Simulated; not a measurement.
Starting structure for CH3 on the 1x1 (110) surface of bcc Ta, one in a 2x2 cell, started at the site 'hollow Ta-Ta-Ta'.

```yaml
crystal:
  lattice:
    - [5.74873, 0.00000, 0.00000]
    - [-1.91624, 5.41995, 0.00000]
    - [0.00000, 0.00000, 26.50000]
  atoms:
    - { symbol: Ta, position: [0.25000, 0.25000, 0.37115] }
    - { symbol: Ta, position: [0.25000, 0.75000, 0.37115] }
    - { symbol: Ta, position: [0.75000, 0.25000, 0.37115] }
    - { symbol: Ta, position: [0.75000, 0.75000, 0.37115] }
    - { symbol: Ta, position: [0.00000, 0.00000, 0.45545] }
    - { symbol: Ta, position: [0.00000, 0.50000, 0.45545] }
    - { symbol: Ta, position: [0.50000, 0.00000, 0.45545] }
    - { symbol: Ta, position: [0.50000, 0.50000, 0.45545] }
    - { symbol: Ta, position: [0.25000, 0.25000, 0.54455] }
    - { symbol: Ta, position: [0.25000, 0.75000, 0.54455] }
    - { symbol: Ta, position: [0.75000, 0.25000, 0.54455] }
    - { symbol: Ta, position: [0.75000, 0.75000, 0.54455] }
    - { symbol: Ta, position: [0.00000, 0.00000, 0.62885] }
    - { symbol: Ta, position: [0.00000, 0.50000, 0.62885] }
    - { symbol: Ta, position: [0.50000, 0.00000, 0.62885] }
    - { symbol: Ta, position: [0.50000, 0.50000, 0.62885] }
    - { symbol: C, position: [0.18750, 0.31250, 0.69602] }
    - { symbol: H, position: [0.36667, 0.31250, 0.70998] }
    - { symbol: H, position: [0.15277, 0.47708, 0.70998] }
    - { symbol: H, position: [0.04306, 0.14792, 0.70998] }
```

Method: PBE (plane waves to 420 eV, PAW).

Slab: 20 atoms, 6.8 Å thick at the start under the adsorbate (thin: gaps and levels are the slab's own); k 5x5x1, smearing 0.1 eV, dipole-corrected; 8 atoms held, the rest relaxed; no symmetry held; no spin, no spin-orbit, no U, no dispersion correction. Held atoms (counted from 1): 1, 2, 3, 4, 5, 6, 7, 8.

### Question
Which atoms move most when this structure relaxes, how far, and what energy is gained?

### Answer
the energy falls by 0.28 eV. At the end it is bonded to 3 Ta. In PBE it is, or lies within 0.03 eV of, the lowest of the starts that converged. Moves over a fifth of the largest (Å, atoms counted from 1):

```csv
atom,Δx,Δy,Δz
H18,-0.16,0.45,0.07
H19,-0.37,-0.27,0.13
H20,0.38,-0.08,0.07
```

Path of the relaxation:

```csv
step,E − E_final (eV),largest force component (eV/Å)
1,0.279,1.482
2,0.181,0.948
3,0.033,0.349
4,0.001,0.038
6,0.000,0.008
```
